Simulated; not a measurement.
**SnO: response to strain and stress**

Start from SnO in the litharge type structure (space group P4/nmm, No. 129).

```
CELL_PARAMETERS angstrom
      3.83710     0.00000     0.00000
      0.00000     3.83710     0.00000
      0.00000     0.00000     4.75861
ATOMIC_POSITIONS crystal
  Sn 0.50000 0.00000 0.24344
  Sn 0.00000 0.50000 0.75656
  O  0.00000 0.00000 0.00000
  O  0.50000 0.50000 0.00000
```

Cartesian axes are those of the cell as printed.

Atoms relax in every strained cell; under biaxial strain the out-of-plane vector relaxes, under stress the whole cell.

Computed with Kohn–Sham DFT with the PBE-D3(BJ) functional, run with PAW and 420 eV plane waves, no spin-orbit coupling.

| case | band gap | volume per atom | space group |
|---|---|---|---|
| base | zero | 17.52 Å³ | P4/nmm (No. 129) |
| biaxial strain −0.73 %, plane normal [001] | zero | 17.35 Å³ | P4/nmm (No. 129) |
| biaxial strain −0.38 %, plane normal [001] | zero | 17.43 Å³ | P4/nmm (No. 129) |
| biaxial strain +1.21 %, plane normal [001] | 0.18 eV | 17.79 Å³ | P4/nmm (No. 129) |
| biaxial strain +1.80 %, plane normal [001] | 0.27 eV | 17.92 Å³ | P4/nmm (No. 129) |
| isotropic strain +1.97 % | 0.44 eV | 18.57 Å³ | P4/nmm (No. 129) |
| uniaxial strain ε_xx = −0.65 % | zero | 17.40 Å³ | Pmmn (No. 59) |
| uniaxial strain ε_yy = +4.26 % | (withheld) | 18.26 Å³ | (withheld) |
| tensor shear ε_yz = +1.38 % | zero | 17.51 Å³ | P2_1/m (No. 11) |
| 3 GPa uniaxial compression along x | zero | 17.42 Å³ | Pmmn (No. 59) |

Problem. What belongs in the blanks?

Solution. 
- uniaxial strain ε_yy = +4.26 %, band gap: 0.36 eV
- uniaxial strain ε_yy = +4.26 %, space group: Pmmn (No. 59)

Relaxations keep the symmetry that start and load share; stability was not tested. The cell may lie outside the range where this phase exists. A zero or small gap at this level can be the functional's error rather than a property of the material.
